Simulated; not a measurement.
Cell of (GaN)4/(ZnO)6 wurtzite (10-10) superlattice on GaN, relaxed at this level with a, b, angles of the cell held:

```xyz
40
Lattice="3.2181 0.0000 0.0000 0.0000 5.2437 0.0000 0.0000 0.0000 28.4525" Properties=species:S:1:pos:R:3 pbc="T T T"
Ga     0.0000    -0.0206     0.0386
N      0.0000     1.9152     0.0388
Ga     1.6091     2.5581     0.9321
N      1.6091     4.5342     0.9129
Ga     1.6091    -0.0565     2.7868
N      1.6091     1.9162     2.8033
Ga     0.0000     2.5603     3.7236
N      0.0000     4.5366     3.7075
Ga     0.0000    -0.0615     5.5707
N      0.0000     1.9147     5.5867
Ga     1.6091     2.5654     6.5074
N      1.6091     4.5381     6.4909
Ga     1.6091    -0.0638     8.3621
N      1.6091     1.9123     8.3813
Ga     0.0000     2.6013     9.2556
N      0.0000     4.5371     9.2554
Zn     0.0000    -0.0444    11.1229
O      0.0000     2.0146    11.1142
Zn     1.6091     2.6511    12.1476
O      1.6091     4.6461    12.1867
Zn     1.6091     0.0260    14.0621
O      1.6091     2.0282    14.0282
Zn     0.0000     2.6539    15.0310
O      0.0000     4.6504    15.0597
Zn     0.0000     0.0309    16.9468
O      0.0000     2.0298    16.9210
Zn     1.6091     2.6534    17.9165
O      1.6091     4.6514    17.9402
Zn     1.6091     0.0315    19.8302
O      1.6091     2.0295    19.8065
Zn     0.0000     2.6528    20.7999
O      0.0000     4.6516    20.8257
Zn     0.0000     0.0320    22.7157
O      0.0000     2.0285    22.6870
Zn     1.6091     2.6479    23.6846
O      1.6091     4.6500    23.7185
Zn     1.6091     0.0292    25.5990
O      1.6091     2.0243    25.5600
Zn     0.0000     2.5775    26.6237
O      0.0000     4.6364    26.6325
```

Method: PBE (plane waves to 420 eV, PAW). Spin–orbit coupling is left out. Its k-point mesh 7×5×1, Fermi–Dirac width 0.01 eV.

Task: Give the plane-averaged electrostatic potential energy of an electron along the normal (the smooth PAW potential), about its mean over the cell.

Result: (z (Å), V (eV)): (0.000, -2.83); (0.445, -4.23); (0.889, -3.32); (1.482, 2.53); (1.926, 4.75); (2.371, 0.98); (2.816, -3.03); (3.408, -3.78); (3.853, -2.02); (4.298, 2.79); (4.742, 4.64); (5.335, -1.06); (5.779, -3.61); (6.224, -3.74); (6.669, -1.76); (7.261, 4.31); (7.706, 3.59); (8.150, -1.36); (8.595, -4.01); (9.188, -3.41); (9.632, 0.45); (10.077, 5.01); (10.521, 3.35); (10.966, -1.84); (11.559, -2.37); (12.003, -2.62); (12.448, -0.56); (12.893, 5.04); (13.485, 3.06); (13.930, -2.07); (14.374, -2.88); (14.819, -2.94); (15.412, 0.43); (15.856, 5.65); (16.301, 4.03); (16.745, -1.52); (17.338, -2.98); (17.783, -2.95); (18.227, -0.38); (18.672, 5.17); (19.116, 4.79); (19.709, -2.12); (20.154, -2.94); (20.598, -2.95); (21.043, -1.13); (21.636, 5.71); (22.080, 3.87); (22.525, -1.64); (22.969, -2.91); (23.562, -2.91); (24.007, -0.30); (24.451, 5.25); (24.896, 4.62); (25.489, -2.17); (25.933, -2.37); (26.378, -2.62); (26.822, -1.50); (27.415, 5.07); (27.860, 3.48); (28.304, -1.65)
